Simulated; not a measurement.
Short convergence ladders for a (100) slab of RuO2 (cut from a parent of space group no. 136; 12 atoms in the cell)

```
CELL_PARAMETERS angstrom
      4.50347     0.00000     0.00000
      0.00000     3.11933     0.00000
      0.00000     0.00000    22.50261
ATOMIC_POSITIONS crystal
  Ru 0.00000 0.00000 0.44997
  Ru 0.50000 0.50000 0.34990
  O  0.30600 0.00000 0.31107
  O  0.19400 0.50000 0.41114
  O  0.80600 0.50000 0.48879
  O  0.69400 0.00000 0.38873
  Ru 0.00000 0.00000 0.65010
  Ru 0.50000 0.50000 0.55003
  O  0.30600 0.00000 0.51121
  O  0.19400 0.50000 0.61127
  O  0.80600 0.50000 0.68893
  O  0.69400 0.00000 0.58886
```

Base method: PBEsol, default PAW files made with PBE (plane waves).

Base settings: basis.ecutwfc = 420 eV; kpoints.mp_grid.grid = 4 5 1; hamiltonian.xc = pbesol; hamiltonian.pseudopotentials = {kind: paw} (the program's default PAW files); scf.occupations.method = gaussian; scf.occupations.width = 0.1 eV.

The count of work is k-points × plane waves × bands × iterations; it is no time. Core times come from one kind of shared machine, to one figure; runs under 30 s give none.

**The vacuum**

The mesh stays at the base's, so the ladder's end is converged at best in this setting alone.

Only quantities that move along the ladder and can be compared are tabulated.

```tsv
vacuum between outermost atoms (Å)	free energy less the last step's (meV/atom)	largest difference of a force vector from the last step's (eV/Å)	count of work / last
3.0	-5.94	0.087	0.33
4.0	-1.24	0.018	0.32
5.0	-0.35	0.004	0.35
6.0	-0.03	0.001	0.38
7.0	-0.04	0.000	0.36
8.0	0.01	0.000	0.38
10.0	-0.01	0.000	0.43
12.0	0.01	0.000	0.53
14.0	0.04	0.000	0.58
17.0	0.03	0.001	0.66
20.0	0.03	0.001	0.74
25.0	0.03	0.000	0.87
30.0	0.00	0.000	1.0
```

Smallest vacuum between outermost atoms (Å) that holds the free energy within 1 meV/atom of the last step, with all finer ones: 5.0, at 0.35 of the last step's count of work; the step before is off by 1.2 meV/atom.

Smallest vacuum between outermost atoms (Å) that holds the forces within 0.01 eV/Å of the last step, with all finer ones: 5.0, at 0.35 of the last step's count of work; the step before is off by 0.018 eV/Å.

**The k-point mesh**

Only quantities that move along the ladder and can be compared are tabulated.

```csv
kpoints.mp_grid.grid,free energy less the last step's (meV/atom),largest difference of a force vector from the last step's (eV/Å),count of work / last,core time / last (rough)
2 2 1,-91.79,1.973,0.034,–
2 3 1,14.55,0.453,0.034,–
3 4 1,3.51,0.387,0.051,–
4 5 1,-4.96,0.121,0.058,–
4 6 1,-2.04,0.140,0.077,–
5 7 1,1.59,0.052,0.094,–
6 8 1,0.49,0.025,0.14,0.1
6 9 1,-0.12,0.017,0.14,0.1
7 11 1,-0.01,0.024,0.17,0.2
9 12 1,-0.28,0.005,0.25,0.3
10 14 1,0.06,0.003,0.34,0.3
12 17 1,-0.02,0.004,0.45,0.5
14 20 1,-0.01,0.001,0.63,0.6
16 23 1,0.01,0.001,0.77,0.8
19 27 1,0.00,0.000,1.0,1
```

Coarsest kpoints.mp_grid.grid that holds the forces within 0.01 eV/Å of the last step, with all finer ones: 9 12 1, at 0.25 of the last step's count of work and about 0.3 of the last step's time; the step before is off by 0.024 eV/Å.

Coarsest kpoints.mp_grid.grid that holds the free energy within 1 meV/atom of the last step, with all finer ones: 6 8 1, at 0.14 of the last step's count of work and about 0.1 of the last step's time; the step before is off by 1.6 meV/atom.

**The plane-wave cutoff**

The mesh stays at the base's, so the ladder's end is converged at best in this setting alone.

Only quantities that move along the ladder and can be compared are tabulated.

```csv
basis.ecutwfc,free energy less the last step's (meV/atom),largest difference of a force vector from the last step's (eV/Å),count of work / last
210 eV,5171.73,0.627,0.15
250 eV,1681.19,0.509,0.18
295 eV,440.52,0.122,0.21
355 eV,60.90,0.007,0.31
420 eV,5.70,0.001,0.35
505 eV,1.06,0.001,0.41
630 eV,0.47,0.000,0.65
840 eV,0.00,0.000,1.0
```

Coarsest basis.ecutwfc that holds the forces within 0.005 eV/Å of the last step, with all finer ones: 420 eV, at 0.35 of the last step's count of work; the step before is off by 0.007 eV/Å.

Coarsest basis.ecutwfc that holds the free energy within 5 meV/atom of the last step, with all finer ones: 505 eV, at 0.41 of the last step's count of work; the step before is off by 5.7 meV/atom.

On the base run: the starting cell has typed, rounded lattice constants, without a prior relaxation at this level. The slab is cut from that crystal, and its faces are unrelaxed. Its lattice was rescaled by up to half a per cent. Spin polarisation is off. In the base run, forces exceed 1 eV/Å. Without a gap this mesh is coarse (it stands for a supercell whose shortest in-plane vector is 16 Å).

Keys are those of the program.
